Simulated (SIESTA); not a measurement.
Worked example: self-consistent single point of the (110) slab of CsI (cut from a parent of space group no. 221; 6 atoms in the cell) in SIESTA.

Method of the run: GGA PBEsol, numerical atomic orbitals DZP, PseudoDojo PBEsol standard norm-conserving potentials (rewritten from UPF to PSML) (SIESTA 5.4.2).

The change in words: vacuum of 5 angstrom (first run: 14 Å). Reference geometry:
```xyz
6
Lattice="4.5563 0.0000 0.0000 0.0000 6.4436 0.0000 0.0000 0.0000 20.4435" Properties=species:S:1:pos:R:3 pbc="T T T"
Cs     0.0000     3.2218     7.0000
I      2.2781     0.0000     7.0000
Cs     0.0000     0.0000    10.2217
I      2.2781     3.2218    10.2217
Cs     0.0000     3.2218    13.4435
I      2.2781     0.0000    13.4435
```

Reference input (self-consistent single point, DFT, GGA PBEsol, numerical atomic orbitals DZP, PseudoDojo PBEsol standard norm-conserving potentials (rewritten from UPF to PSML)): XC.functional = GGA; XC.authors = PBEsol; potentials = PseudoDojo PBEsol standard; PAO.BasisSize = DZP; PAO.EnergyShift = 0.01 Ry; MeshCutoff = 300 Ry; kgrid.MonkhorstPack = 5 4 1; OccupationFunction = FD; ElectronicTemperature = 116.05 K; MaxSCFIterations = 150; SCF.Mixer.Method = Pulay; SCF.Mixer.Weight = 0.2. This run's input differs from it in these lines:

```diff
@@ -14,3 +14,3 @@
      0.000000000    1.414213538    0.000000000
-     0.000000000    0.000000000    4.486870678
+     0.000000000    0.000000000    2.511582889
 %endblock LatticeVectors
@@ -18,8 +18,8 @@
 %block AtomicCoordinatesAndAtomicSpecies
-     0.000000000    0.500000000    0.342407000  1
-     0.500000000    0.000000000    0.342407000  2
-     0.000000000    0.000000000    0.499998000  1
-     0.500000000    0.500000000    0.499998000  2
-     0.000000000    0.500000000    0.657593000  1
-     0.500000000    0.000000000    0.657593000  2
+     0.000000000    0.500000000    0.218465000  1
+     0.500000000    0.000000000    0.218465000  2
+     0.000000000    0.000000000    0.499996000  1
+     0.500000000    0.500000000    0.499996000  2
+     0.000000000    0.500000000    0.781535000  1
+     0.500000000    0.000000000    0.781535000  2
 %endblock AtomicCoordinatesAndAtomicSpecies
```

Output, abridged:

```
        iscf     Eharris(eV)        E_KS(eV)     FreeEng(eV)     dDmax    Ef(eV) dHmax(eV)
   scf:    1    -2969.957833    -2965.663796    -2965.663796  0.501585 -5.176051  2.766598
   scf:    2    -2966.335980    -2966.014111    -2966.014111  0.035674 -3.004427  1.951186
   scf:    3    -2966.468143    -2966.290695    -2966.290695  0.065431 -3.711197  0.339622
   scf:    4    -2966.306086    -2966.299487    -2966.299487  0.013680 -3.851640  0.116971
   scf:    5    -2966.300646    -2966.300202    -2966.300202  0.003747 -3.896100  0.049091
   scf:    6    -2966.300712    -2966.300546    -2966.300546  0.004977 -3.924164  0.014791
   scf:    7    -2966.300578    -2966.300569    -2966.300569  0.002093 -3.913922  0.004364
   scf:    8    -2966.300572    -2966.300571    -2966.300571  0.000250 -3.915736  0.001815
   scf:    9    -2966.300571    -2966.300571    -2966.300571  0.000049 -3.915172  0.000318
SCF Convergence by DM+H criterion
max |DM_out - DM_in|         :     0.0000491582
max |H_out - H_in|      (eV) :     0.0003182912
SCF cycle converged after 9 iterations

Using DM_out to compute the final energy and forces

siesta: E_KS(eV) =            -2966.3006

siesta: E_KS - E_eggbox =     -2966.3006

siesta: Atomic forces (eV/Ang):
     1    0.000000    0.000000    0.034086
     2    0.000000   -0.000000   -0.014705
     3   -0.000000    0.000000    0.000050
     4    0.000000   -0.000000    0.000039
     5   -0.000000   -0.000000   -0.034131
     6    0.000000    0.000000    0.014654
   Tot   -0.000000   -0.000000   -0.000008
   Max    0.034131
   Res    0.012378    sqrt( Sum f_i^2 / 3N )
   Max    0.034131    constrained

   [... lines left out ...]
siesta: FreeEng =     -2966.300571
siesta: Cell volume =        335.966969 Ang**3
siesta:          -3.93044030         -3.73143629  kBar
   [... lines left out ...]
              0.005   0.002   0.004   0.003   0.004

mulliken: Qtot =       48.000

Mulliken Atomic Populations:
Atom #   charge [q] valence [e]  Species
     1     0.183035    8.816965  Cs
     2    -0.111547    7.111547  I
     3    -0.036026    9.036026  Cs
     4    -0.106945    7.106945  I
     5     0.183024    8.816976  Cs
     6    -0.111541    7.111541  I
 Total    -0.000000
```

The run converged in 9 iterations. Against the reference run the free energy goes down by 12.0 meV/atom, the largest force goes from 0.041 to 0.034 eV/Å and the gap on the mesh goes from 3.104 to 2.543 eV.

The starting cell has typed, rounded lattice constants, without a prior relaxation at this level. The slab is cut from that crystal, and its faces are unrelaxed. Its lattice was rescaled by up to half a per cent. Spin-orbit coupling is off. Spin polarisation is off, which suits this closed-shell ionic slab; a gap of a slab can lie between surface states. Values carry the incompleteness of an atom-centred basis. The Mulliken charges depend strongly on how diffuse, overlapping orbitals are shared out, and hide the ionic Cs⁺I⁻ character: the slightly negative Cs in the middle layer is an artefact of that. The basis of the alkali or alkaline-earth atoms may lack their empty d shell, which can raise the gap.
